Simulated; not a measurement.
Cell and atoms of amorphous Hf10Si10O31N6: The frame is taken from the quench, at a set temperature of 300 K (mean kinetic temperature of the stretch 342 K), run with the CHGNet potential and a short-range wall. O and N atoms were pushed apart under 1.9 Å during the dynamics, to hinder bonds among them. The volume is set by the preparation, not predicted. It is a model cell: composition and starting density were chosen by hand, and all elements were melted together. The stretch lasted under a few ps.

```yaml
crystal:
  lattice:
    - [9.15268, 0.00000, 0.00000]
    - [0.00000, 9.15268, 0.00000]
    - [0.00000, 0.00000, 9.15268]
  atoms:
    - { symbol: Hf, position: [0.35735, 0.69082, 0.39494] }
    - { symbol: Hf, position: [0.86399, 0.09037, 0.94770] }
    - { symbol: Hf, position: [0.24613, 0.18502, 0.80909] }
    - { symbol: Hf, position: [0.97063, 0.42038, 0.18581] }
    - { symbol: Hf, position: [0.09266, 0.41452, 0.52415] }
    - { symbol: Hf, position: [0.79701, 0.77767, 0.35972] }
    - { symbol: Hf, position: [0.41302, 0.27508, 0.48104] }
    - { symbol: Hf, position: [0.60838, 0.52440, 0.26409] }
    - { symbol: Hf, position: [0.50328, 0.98899, 0.25148] }
    - { symbol: Hf, position: [0.29655, 0.67424, 0.03662] }
    - { symbol: Si, position: [0.07924, 0.91475, 0.18626] }
    - { symbol: Si, position: [0.07474, 0.54391, 0.84285] }
    - { symbol: Si, position: [0.75947, 0.18645, 0.42217] }
    - { symbol: Si, position: [0.62273, 0.30043, 0.71719] }
    - { symbol: Si, position: [0.61489, 0.78775, 0.98810] }
    - { symbol: Si, position: [0.80030, 0.57086, 0.67751] }
    - { symbol: Si, position: [0.23629, 0.83333, 0.70580] }
    - { symbol: Si, position: [0.05243, 0.08357, 0.60098] }
    - { symbol: Si, position: [0.50121, 0.63306, 0.75384] }
    - { symbol: Si, position: [0.24332, 0.21721, 0.19435] }
    - { symbol: O, position: [0.46102, 0.48223, 0.44980] }
    - { symbol: O, position: [0.91551, 0.13437, 0.49050] }
    - { symbol: O, position: [0.38511, 0.91613, 0.41046] }
    - { symbol: O, position: [0.43756, 0.25150, 0.73486] }
    - { symbol: O, position: [0.19297, 0.05291, 0.22060] }
    - { symbol: O, position: [0.89599, 0.44417, 0.58488] }
    - { symbol: O, position: [0.92248, 0.24524, 0.07403] }
    - { symbol: O, position: [0.70243, 0.94395, 0.01657] }
    - { symbol: O, position: [0.77124, 0.32910, 0.30045] }
    - { symbol: O, position: [0.70642, 0.03001, 0.33562] }
    - { symbol: O, position: [0.18165, 0.60954, 0.49245] }
    - { symbol: O, position: [0.72756, 0.21154, 0.82588] }
    - { symbol: O, position: [0.00748, 0.12359, 0.77240] }
    - { symbol: O, position: [0.85711, 0.59224, 0.27052] }
    - { symbol: O, position: [0.44964, 0.84490, 0.06509] }
    - { symbol: O, position: [0.39093, 0.74298, 0.64319] }
    - { symbol: O, position: [0.15951, 0.70153, 0.79851] }
    - { symbol: O, position: [0.10197, 0.54574, 0.01909] }
    - { symbol: O, position: [0.90121, 0.58094, 0.82767] }
    - { symbol: O, position: [0.65996, 0.63930, 0.06831] }
    - { symbol: O, position: [0.25312, 0.24593, 0.02172] }
    - { symbol: O, position: [0.10063, 0.91081, 0.60910] }
    - { symbol: O, position: [0.14013, 0.40384, 0.76020] }
    - { symbol: O, position: [0.80767, 0.70775, 0.56324] }
    - { symbol: O, position: [0.02103, 0.94318, 0.02353] }
    - { symbol: O, position: [0.19006, 0.76873, 0.20540] }
    - { symbol: O, position: [0.29712, 0.96734, 0.80303] }
    - { symbol: O, position: [0.95724, 0.89941, 0.30576] }
    - { symbol: O, position: [0.60180, 0.76729, 0.81353] }
    - { symbol: O, position: [0.39529, 0.55549, 0.19787] }
    - { symbol: O, position: [0.39645, 0.56610, 0.87651] }
    - { symbol: N, position: [0.58184, 0.72891, 0.33723] }
    - { symbol: N, position: [0.63038, 0.23399, 0.53999] }
    - { symbol: N, position: [0.41175, 0.19232, 0.27884] }
    - { symbol: N, position: [0.62737, 0.49609, 0.70737] }
    - { symbol: N, position: [0.19344, 0.20437, 0.56815] }
    - { symbol: N, position: [0.13643, 0.34097, 0.29941] }
```

Calculation: PBE, scalar-relativistic without spin-orbit coupling (plane waves to 420 eV, PAW). Sampling: the zone centre alone; Fermi-Dirac width 0.02 eV; no spin polarisation.

Task: What static pressure (without the ions' kinetic part) does the frame have on this sampling and cutoff?

Result: 1.25 GPa

Task: Predict the force on each atom.

Result: 
```
atom     Fx     Fy     Fz
----  -----  -----  -----
Hf1   -0.32   1.21  -0.33
Hf2    0.35  -0.94  -0.11
Hf3    0.18   0.48   0.86
Hf4   -0.60  -0.15  -0.85
Hf5    0.88  -0.24  -0.64
Hf6   -0.82   0.00   2.19
Hf7   -0.30  -1.03   0.44
Hf8    0.48  -0.06  -1.11
Hf9   -0.38  -1.16   0.59
Hf10   0.38  -1.00   1.62
Si11   2.11   0.92  -0.15
Si12  -0.39   1.44   0.29
Si13  -0.05  -0.05  -1.74
Si14  -1.30  -0.71  -0.98
Si15   0.25   1.94   1.47
Si16   0.80  -0.80  -1.47
Si17  -0.20   0.40  -0.79
Si18  -0.61   0.84  -1.40
Si19  -0.07  -0.51  -0.81
Si20   0.22   0.81   1.61
O21   -0.05   0.16  -0.13
O22    1.11  -0.24   0.96
O23   -0.15  -0.56  -0.47
O24    1.70   1.14  -0.01
O25   -1.58  -2.28  -0.06
O26   -1.20   0.14   0.26
O27    0.05   0.21  -0.44
O28    0.18  -0.36   0.28
O29   -0.03  -0.40   0.72
O30   -0.83   0.36   0.08
O31   -0.92  -1.09   0.45
O32   -0.76   0.78   0.06
O33    0.46  -0.34   0.18
O34   -0.12  -0.25  -0.04
O35    0.30  -0.44  -0.45
O36   -0.18  -0.75  -0.24
O37   -0.32  -0.11   1.06
O38   -0.18  -0.76   0.71
O39   -0.54   0.08  -0.45
O40   -0.01  -0.76  -0.14
O41    0.04   0.12  -1.23
O42    0.64  -0.84  -0.53
O43   -0.05   0.51  -0.17
O44   -0.12   0.28   1.11
O45   -0.46  -0.22  -0.61
O46   -0.13   0.49   0.26
O47   -0.13   0.27   0.25
O48    0.86   0.78  -0.01
O49    0.45   0.19  -0.28
O50   -1.14   0.81  -1.30
O51    0.20  -0.08   0.07
N52    0.66  -0.02   0.10
N53   -0.67   0.02   0.97
N54    1.29   1.04  -0.65
N55    0.31   0.49   0.51
N56    0.76  -0.42   0.56
N57   -0.08   0.68  -0.06
```
(forces in eV/Å)
